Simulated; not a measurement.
**What biaxial strain +2.50 %, plane normal [001], relaxed out of plane does to Mg2Sn**

The reference is Mg2Sn (space group Fm-3m, No. 225; a = 6.664 Å; relaxed with 0.1 eV smearing). Axes: x, y, z lie along the cube axes.

Now apply this change: tensile biaxial strain of 2.50 % in the plane normal to [001], as in epitaxy on a mismatched substrate; the out-of-plane cell vector and the atoms relax.

Calculations: Kohn–Sham DFT with the LDA functional, run with PAW and 420 eV plane waves, no SOC. k-mesh 15×15×15 (Γ-centred); smearing 0.1 eV (Fermi–Dirac).

The volume per atom rises by 0.77 Å³ (24.66 Å³ → 25.43 Å³) and the space group becomes I4/mmm (No. 139) (base: Fm-3m (No. 225)). The shortest interatomic distance rises by 0.0309 Å (2.886 Å → 2.916 Å) and the energy grows by 7.8 meV/atom. The pressure (mean of the normal stresses, compression positive) goes from zero to -1.3 GPa and the band gap stays zero. The out-of-plane strain is -1.85 % and the ratio −ε⊥/ε∥ amounts to 0.74. The mean in-plane stress (compression positive) is -2.0 GPa.

Final structure (turned so that z lies along the plane normal):

```xyz
3
Lattice="4.8298 0.0000 0.0000 0.0000 4.8298 0.0000 2.4149 -2.4149 3.2704" Properties=species:S:1:pos:R:3 pbc="T T T"
Mg     4.8298     2.4149     1.6352
Mg     2.4149     0.0000     1.6352
Sn     0.0000     0.0000     0.0000
```

Cost of the whole job for the changed cell (relaxation, final SCF and bands): about 2.4 core-minutes (a rough figure).

Whether these cells are dynamically stable was not tested.
